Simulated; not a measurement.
SiH2 on C(100)-2x1:H

The slab is C(100) 2x1 dimer surface, 2 rows of 3 dimers, 6 layers, bottom layer H-capped and fixed, every top atom capped by H; cell 10.1 x 7.5 Å; about 4 Å thick over the host's atoms, 24 atoms held. Method: PBE-D3(BJ) (plane waves to 420 eV, PAW). k mesh 1 x 2 x 1. The slab states were run without spin polarisation. A thicker slab, a larger cell or a denser mesh can move such energies by a tenth of an eV or more. Barriers come from a climbing-image nudged elastic band between relaxed ends, or a saddle search from its top (force threshold 0.05 eV/Å), without zero-point or thermal terms. The saddle order is not shown. The ends were relaxed from one prepared geometry each.

1. SiH2 inserts into the C-H bond: the unfinished band dips on the way, to +0.01 eV and +0.24 eV against the start, but these are unrelaxed images and don't show that there are intermediates. The path's highest point lies 1.12 eV over the start, 1.12 eV over the lowest state before it and 2.80 eV over the lowest state after it; reaction energy between the relaxed ends -1.67 eV (the top comes from a saddle search, the energies along the path from an unfinished band). The reagent first adsorbs with -0.60 eV.
2. SiH2 attacks the dimer bond and breaks it: the path seems to be no single step: the unfinished band dips on the way, to -1.57 eV against the start (an unrelaxed image). At the one converged saddle the dimer bond is already broken (C-C 2.63 Å) and both C-Si bonds are formed (1.90 Å), so its height is that of a late rearrangement on this path, not the barrier to attacking the dimer bond, which was not converged separately. That earlier hump shows only as an unrelaxed image at +0.84 eV and may in truth be the higher one. The converged saddle lies 1.04 eV over the start, 2.61 eV over the lowest state before it and 2.95 eV over the lowest state after it; reaction energy between the relaxed ends -1.91 eV (the top comes from a saddle search, the energies along the path from an unfinished band). The reagent first adsorbs with -0.60 eV.

Sign convention: final minus initial. Adsorption energies are against the free molecule and the surface state that the step starts from.
